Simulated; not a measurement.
System: Ca₂ZnN₂ (I4/mmm, No. 139). Method: PBEsol (PAW).

Settings: plane-wave cutoff 520 eV, 14×14×14 k mesh, Fermi–Dirac smearing 0.01 eV, scalar-relativistic PAW data made under PBE.

Computed at the level's own relaxed cell.

Q: Give the computed band gap, equilibrium lattice constant a, c axis length and bulk modulus B0.

A: 
band gap: 0.66 eV (on the SCF k mesh)
equilibrium lattice constant a: 3.545 Å
c axis length: 12.428 Å
bulk modulus B0: 86.2 GPa

Note: the bulk modulus is −V dP/dV from two relaxed cells at ±2 % in volume.

Static lattice: no zero-point or thermal effects.

It cost around 3 core-minutes (rough) of CPU time.
